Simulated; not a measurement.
Band offsets of GaP less Si at a (110) junction, both in the zinc blende type on the lattice of Si, plain interfaces, from a 5/13 superlattice relaxed at PBE. r2SCAN ran on that geometry too; HSE06 ran only on the bulk cells of Si and strained GaP, as relaxed at PBE, on coarser meshes.

Levels used, each named beside its values: PBE (plane waves to 420 eV, PAW); r2SCAN (plane waves to 500 eV, PAW); HSE06 (plane waves to 420 eV, PAW). Geometries and values that name no level are of the first. Scalar-relativistic, without spin–orbit coupling; PBE gaps are too small against experiment. Its k-point mesh 6×5×1, Fermi–Dirac width 0.01 eV. HSE06 ran on meshes of its own (5×4×5); its edges and gaps are taken over the mesh and over extra points off it, mostly where PBE has its edges.

| level | valence offset (eV) | conduction offset (eV) | alignment |
|---|---|---|---|
| PBE | -0.28 | +0.65 | type I |
| r2SCAN | -0.33 | +0.69 | type I |
| HSE06 edges, PBE line-up | (withheld) | (withheld) | (withheld) |

**Question.** Some entries are withheld; supply them.

**Answer.** 
- HSE06 edges, PBE line-up, valence offset (eV): -0.38
- HSE06 edges, PBE line-up, conduction offset (eV): +0.72
- HSE06 edges, PBE line-up, alignment: type I

Against the last row, PBE's valence offset differs by +0.10 eV and its conduction offset by -0.07 eV (PBE less that row).
